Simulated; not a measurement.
Consider a periodic stack without vacuum, MgB2 (0 0 1) on 6H silicon carbide (0 0 1) (film strained to the substrate, started from cuts of the bulks and a machine-learned relaxation; slabs Si6C6 and Mg3B4, which can lie off the formulas): substrate slab Si6C6, film Mg3B4, surface cells [[0, -1], [1, 0]] and [[0, 1], [-1, 0]], film strained by +0.6 and +0.6 %, outermost planes Si/C and Mg/Mg as cut, which need not be the usual terminations and can put a slab off its formula. Its start:

```
CELL_PARAMETERS angstrom
      3.09496     0.00000     0.00000
      1.54748     2.68031    -0.01859
     -1.54748    -0.63043    24.93410
ATOMIC_POSITIONS crystal
  Si 0.09759 0.04513 0.24031
  Si 0.20449 0.13858 0.54757
  Si 0.80173 0.73869 0.34215
  Si 0.35039 0.34021 0.04099
  Si 0.72602 0.68694 0.13897
  Si 0.50528 0.43347 0.44402
  C  0.12578 0.06465 0.31622
  C  0.22138 0.17773 0.62049
  C  0.82939 0.75893 0.41770
  C  0.38361 0.34712 0.11434
  C  0.75485 0.70452 0.21422
  C  0.52808 0.46251 0.51867
  Mg 0.56953 0.52517 0.66422
  Mg 0.60363 0.60741 0.81468
  B  0.91886 0.90562 0.74335
  B  0.25220 0.23860 0.74301
  Mg 0.64710 0.65812 0.95232
  B  0.95791 0.96906 0.88487
  B  0.29005 0.30469 0.88480
```

The start was prepared with a machine-learned potential, and the result is one local minimum, with the in-plane cell held and forces under 0.04 eV/Å; the film can end far from its bulk form.

Method: PBE (plane waves to 420 eV, PAW). No spin–orbit coupling; the runs are not spin-polarised; PBE gaps are too small against experiment. Its k-point mesh 12×12×1, Fermi–Dirac width 0.05 eV.

Task: Predict the relaxed interface.

Result: interface area: 8.3 Å²
period: 25.10 Å
heights between the nearest atoms of the two slabs at the two interfaces: 1.40 and 2.13 Å
Mg–Si contacts across the interfaces within 1.22 times the sum of covalent radii: 3, mean 2.78 Å
C–Mg contacts across the interfaces within 1.22 times the sum of covalent radii: 3, mean 2.27 Å
estimate of the barrier: withheld, since the two interfaces are unlike
slope of the mean potential energy in the substrate: +11.3 MV/cm × e
